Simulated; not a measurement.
Start of a relaxation of Li(Nb,Ta)O3 alloy cell Li2NbTaO6 (LiNbO3 type start), prepared with a machine-learned potential:

```
CELL_PARAMETERS angstrom
      2.60814    -4.51743     0.00000
      2.60750     1.50544     4.68913
     -5.21591    -3.01141     4.68981
ATOMIC_POSITIONS crystal
  Li 0.00135 0.43909 0.71969
  Li 0.49782 0.93845 0.21895
  Li 0.99865 0.43909 0.21969
  Li 0.50218 0.93845 0.71895
  Nb 0.00073 0.00518 0.99978
  Ta 0.49868 0.50579 0.50676
  Nb 0.99927 0.00518 0.49978
  Ta 0.50132 0.50580 0.00676
  O  0.69762 0.22830 0.58385
  O  0.19949 0.72712 0.08219
  O  0.18201 0.34937 0.46274
  O  0.68094 0.84640 0.96247
  O  0.12381 0.04675 0.76434
  O  0.61680 0.54514 0.26503
  O  0.80051 0.72712 0.58219
  O  0.30238 0.22830 0.08385
  O  0.31906 0.84640 0.46247
  O  0.81799 0.34937 0.96274
  O  0.87619 0.04675 0.26434
  O  0.38320 0.54514 0.76503
```

Level of theory: PBE (plane waves to 420 eV, PAW). Spin–orbit coupling is left out; the runs are not spin-polarised. Its k-point mesh 4×4×3, Fermi–Dirac width 0.01 eV.

Held fixed: nothing of the cell; free forces relaxed under 0.03 eV/Å.

Q: What does it relax into, and how much energy is released?

A: The energy falls by 0.063 eV, and the end has space group Pc, which the start had and the run cannot lower.

```
CELL_PARAMETERS angstrom
      2.59516    -4.49495     0.00000
      2.59525     1.49837     4.65672
     -5.19004    -2.99647     4.65637
ATOMIC_POSITIONS crystal
  Li 0.00040 0.43840 0.72016
  Li 0.49911 0.94132 0.21958
  Li 0.99960 0.43840 0.22016
  Li 0.50089 0.94132 0.71958
  Nb 0.00146 0.00471 0.99906
  Ta 0.49838 0.50550 0.50625
  Nb 0.99854 0.00471 0.49906
  Ta 0.50162 0.50550 0.00625
  O  0.69599 0.22650 0.58437
  O  0.19591 0.72701 0.08318
  O  0.18085 0.34913 0.46158
  O  0.68252 0.84890 0.96079
  O  0.12474 0.04463 0.76571
  O  0.62071 0.54549 0.26512
  O  0.80409 0.72701 0.58318
  O  0.30401 0.22650 0.08437
  O  0.31748 0.84890 0.46079
  O  0.81915 0.34913 0.96158
  O  0.87526 0.04463 0.26571
  O  0.37929 0.54549 0.76512
```
